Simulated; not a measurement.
## Cubic perovskite CsCdF3

These are r²SCAN+rVV10 (plane waves, PAW) values and carry that method's errors.

Numerical settings: plane-wave cutoff 560 eV, 8×8×8 k mesh, Fermi–Dirac smearing 0.01 eV, scalar-relativistic PAW data made under PBE.

Cell (relaxed at this level):

```cif
data_CdCsF3
_chemical_formula_sum 'Cs1 Cd1 F3'
_space_group_name_H-M_alt 'P 1'
_space_group_IT_number 1
_cell_length_a 4.44970
_cell_length_b 4.44970
_cell_length_c 4.44970
_cell_angle_alpha 90.000
_cell_angle_beta 90.000
_cell_angle_gamma 90.000
loop_
_space_group_symop_operation_xyz
  'x, y, z'
loop_
_atom_site_label
_atom_site_type_symbol
_atom_site_fract_x
_atom_site_fract_y
_atom_site_fract_z
_atom_site_occupancy
Cs1 Cs 0.00000 0.00000 0.00000 1
Cd1 Cd 0.50000 0.50000 0.50000 1
F1 F 0.50000 0.00000 0.50000 1
F2 F 0.00000 0.50000 0.50000 1
F3 F 0.50000 0.50000 0.00000 1
```

For cubic perovskite CsCdF3, the bulk modulus B0 is 69.2 GPa. The band gap is 4.13 eV. The smallest direct gap on the k points sampled is 5.43 eV. The pressure derivative B′ of the bulk modulus is 4.9.

Note: the relaxation could not lower the start's symmetry, so the cell can be a saddle point above a distorted one.

Spin–orbit coupling is not included.

Computed values are for the static lattice.

It cost very roughly 4 core-minutes of CPU time.
